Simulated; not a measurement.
A stack in vacuum: TiS2 (1×1) on TiSe2 (1×1), started at antiparallel, no shift (TiSe2 octahedral (1T); TiS2 octahedral (1T); facing S atop Se, which symmetry holds and which is mostly a maximum against sliding; layers strained to one cell).

Method: PBE+D3(BJ) (plane waves to 420 eV, PAW). Scalar-relativistic, without spin–orbit coupling; the runs are not spin-polarised. Its k-point mesh 15×15×1, Fermi–Dirac width 0.05 eV. A dipole correction is on.

Q: Predict its spacing and binding.

A: 
- gap between facing atomic planes = 3.32 Å
- step of the vacuum level across the stack (top less bottom) = +0.45 eV
- in-plane strain of TiS2 against the same sheet relaxed alone = +3.3 %
- interaction energy of the frozen layers = -21.8 meV/Å²
- interaction energy without the D3 term at this geometry = +3.1 meV/Å²
- work functions of the lower and upper faces = 5.38 and 5.82 eV
